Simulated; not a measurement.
**(Si,Ti)O2: TiO4Si**

A 24-atom cell of (Si,Ti)O2 started in the polar orthorhombic (Pca2_1) structure, site fractions Si 0.500, Ti 0.500, short-range order 0.00 among the nearest mixed sites of the first mixed sublattice (0 is random, a negative value favours unlike neighbours), space group P-1 at the end.

Levels used, each named beside its values: PBE (plane waves to 420 eV, PAW); HSE06 (plane waves to 420 eV, PAW). Geometries and values that name no level are of the first. Scalar-relativistic, without spin–orbit coupling; the runs are not spin-polarised; PBE gaps are too small against experiment. Its k-point mesh 4×2×4, Fermi–Dirac width 0.01 eV. HSE06 ran on meshes of its own (3×2×3); its edges and gaps are taken over the mesh and over extra points off it, mostly where PBE has its edges.

- volume per atom = 9.11 Å³
- O–Si bonds (within 1.22 times the sum of covalent radii) = 1.822 Å on average, from 1.754 to 1.899 (24)
- O–Ti bonds (within 1.22 times the sum of covalent radii) = 1.971 Å on average, from 1.835 to 2.108 (24)
- check of the structure type = not passed: over a tenth of the atoms count other neighbours than the ideal type within 1.2 times their shortest bond (scaled by covalent radii), so no mixing enthalpy is given
- PBE gap over the mesh and listed points off it = 2.38 eV
- HSE06 gap (3×2×3 mesh) = 3.92 eV

```xyz
24
Lattice="5.2866 0.0157 -0.0050 0.0302 8.7670 0.0206 -0.0046 0.0116 4.7198" Properties=species:S:1:pos:R:3 pbc="T T T"
Si     3.1822     3.2804     1.4094
Ti     3.0194     7.7421     1.4440
Si     4.7653     3.3310     3.7400
Ti     4.9581     7.6363     3.7259
Si     2.1850     1.2313     3.6782
Ti     2.2335     5.4073     3.8374
Ti     0.4274     1.1883     1.3170
Si     0.4759     5.3643     1.4762
O      4.5592     4.2668     0.5817
O      4.6568     8.6761     0.6200
O      3.3802     4.2291     2.9182
O      3.3962     8.8110     2.9973
O      0.8644     0.1729     2.9190
O      0.5840     4.4292     2.9612
O      2.0136     0.2422     0.4186
O      1.9276     4.3735     0.7573
O      2.0769     2.1664     2.1932
O      1.7965     6.4227     2.2353
O      0.7379     2.2106    -0.3227
O      0.6519     6.3418     0.0159
O      3.3930     2.3330    -0.1521
O      3.3257     6.6905    -0.1699
O      4.5674     2.3823     2.2312
O      4.5816     6.5673     2.1726
```
